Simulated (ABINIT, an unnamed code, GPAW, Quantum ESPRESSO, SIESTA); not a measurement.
# Code comparison for Cl (P1, 4 atoms in the cell)

Self-consistent single point.

```
CELL_PARAMETERS angstrom
      2.24000    -3.12000     0.00000
      2.24000     3.12000     0.00000
      0.00000     0.00000     8.26000
ATOMIC_POSITIONS crystal
  Cl 0.88260 0.88360 0.89136
  Cl 0.61927 0.62147 0.40179
  Cl 0.37489 0.37869 0.60781
  Cl 0.12325 0.11624 0.09904
```

Shared settings, as the unnamed code writes them: kpoints.mp_grid.grid = 1 1 1; scf.occupations.method = fermi_dirac; scf.occupations.width = 0.01 eV. Potentials and cutoffs stand in the table.

| code | model | pressure (GPa) | largest force (eV/Å) | cutoff |
|---|---|---|---|---|
| SIESTA | GGA PBE, numerical atomic orbitals TZP, PseudoDojo PBE standard norm-conserving potentials (rewritten from UPF to PSML) | 10.50 | 1.671 | grid 400 Ry |
| ABINIT | PBE, norm-conserving pseudopotentials (PseudoDojo nc-sr-05 PBE standard) | 12.00 | 2.200 | 29 Ha |
| GPAW | PBE, GPAW PAW datasets PBE (gpaw-data 1.0.1) | 12.07 | 2.132 | 600 eV |
| Quantum ESPRESSO | PBE, GBRV 1.5 ultrasoft (PBE) pseudopotentials | 12.04 | 2.180 | 40 Ry |
| unnamed code | PBE, default PAW files | 12.05 | 2.186 | default |

Size of the force on each atom (eV/Å): Sizes of forces hide their directions.

```csv
code,Cl1,Cl2,Cl3,Cl4
SIESTA,1.567,1.671,1.653,1.590
ABINIT,2.098,2.192,2.200,2.092
GPAW,2.031,2.124,2.132,2.025
Quantum ESPRESSO,2.078,2.171,2.180,2.071
unnamed code,2.084,2.178,2.186,2.078
```

The spread over the programs that give each value: pressure within 1.57 GPa; largest force within 0.529 eV/Å.

SIESTA uses small atom-centred bases, whose incompleteness enters pressures, forces and empty levels differently from a plane-wave cutoff. The unnamed code's pressure is given at a fixed set of plane waves, as the other plane-wave codes print theirs. In the pressure, SIESTA (by 1.55) lies more than 1 GPa from the median of the plane-wave programs. In the force vectors, SIESTA (by 0.781) lies more than 0.08 eV/Å from the median of the plane-wave programs.

On the base mesh (5 5 2) the same programs gave: the unnamed code pressure 0.65 GPa, gap on the mesh 2.420 eV; Quantum ESPRESSO pressure 0.65 GPa; ABINIT pressure 0.59 GPa; GPAW pressure 0.65 GPa; SIESTA pressure -2.23 GPa.

The unnamed code's largest force on the base mesh is only 0.064 eV/Å. The single k-point is far too coarse for this small cell, and nearly all of the pressure and forces in the tables above comes from it: they compare the programs at equal settings and don't describe solid chlorine.

The starting cell has typed, rounded lattice constants, without a prior relaxation at this level. Its atoms were displaced at random from the sites of space group no. 64.

Left out of this page: CP2K (on another mesh); Elk (not drawn, or without a comparable value).

Keys are those of the unnamed code.
